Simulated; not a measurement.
The structure below was relaxed with PBEsol, no spin-orbit coupling, earlier PAW set.

Space group P3₂21 (No. 154); a = b = 4.0108 Å, c = 6.6407 Å, α = β = 90.00°, γ = 120.00°

```json
[
 {"atom": "Re", "site": "3a", "symmetry": ".2.", "x": "0.4687", "y": "0.4687", "z": "0.0000"},
 {"atom": "S", "site": "3b", "symmetry": ".2.", "x": "0.4539", "y": "0.4539", "z": "0.5000"}
]
```

Write out a cell with all atoms.


```cif
data_Re3S3
_chemical_formula_sum 'Re3 S3'
_space_group_name_H-M_alt 'P 1'
_space_group_IT_number 1
_cell_length_a 4.01078
_cell_length_b 4.01078
_cell_length_c 6.64069
_cell_angle_alpha 90.000
_cell_angle_beta 90.000
_cell_angle_gamma 120.000
loop_
_space_group_symop_operation_xyz
  'x, y, z'
loop_
_atom_site_label
_atom_site_type_symbol
_atom_site_fract_x
_atom_site_fract_y
_atom_site_fract_z
_atom_site_occupancy
Re1 Re 0.53128 0.00000 0.66667 1
Re2 Re 0.00000 0.53128 0.33333 1
Re3 Re 0.46872 0.46872 0.00000 1
S1 S 0.54610 0.00000 0.16667 1
S2 S 0.00000 0.54610 0.83333 1
S3 S 0.45390 0.45390 0.50000 1
```
This is the conventional cell.

No phonon test of stability was made. All final runs are without spin polarisation. An odd electron count without spin: ReS. The cell was made from HgS by this change: Hg → Re; the result is a hypothetical phase, not in the database extracts checked. ReS changed shape or symmetry markedly on relaxing and may have left the parent's structure type. No dispersion term is included in the PBEsol runs.
